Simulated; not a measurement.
A set of cells, compared by their density of states at the Fermi level.

Cell A: Be (hcp, P6₃/mmc), 2 atoms in the cell, k-point mesh 30×30×16 on the run's own vectors.
```yaml
crystal:
  lattice:
    - [2.26438, 0.00000, 0.00000]
    - [-1.13219, 1.96101, 0.00000]
    - [0.00000, 0.00000, 3.56292]
  atoms:
    - { symbol: Be, position: [0.33333, 0.66667, 0.75000] }
    - { symbol: Be, position: [0.66667, 0.33333, 0.25000] }
```

Cell B: Be (bcc, Im-3m), 1 atom in the cell; this is a structure built by hand that this text hasn't matched to a measured one, k-point mesh 32×32×32 on the run's own vectors.
```
Be
1.0
   -1.25045     1.25045     1.25045
    1.25045    -1.25045     1.25045
    1.25045     1.25045    -1.25045
Be
1
Direct
  0.00000   0.00000   0.00000
```

Computed with an electronic-structure code (plane waves, PAW), the program's default PAW set, cutoff 500 eV. The structures are at rest with PBE; other levels are single points on them. Neutral cells; Fermi-Dirac smearing of at most 0.10 eV in the solids, energies taken to zero width. The lattices are those relaxed with PBE, so at other levels the solids can be strained. A dispersion term ran beside these levels; it doesn't touch the electrons. Both spins, broadened by a Gaussian of 0.2 eV on the run's mesh.

Problem. Give the density of states at the Fermi level (states/eV per atom) at the level r2SCAN, cell by cell.

Solution. 
| system | r2SCAN |
|---|---|
| A | 0.05 |
| B | 0.13 |

With r2SCAN the value of B exceeds that of A by 0.08 states/eV per atom.

The program is a first-principles code.
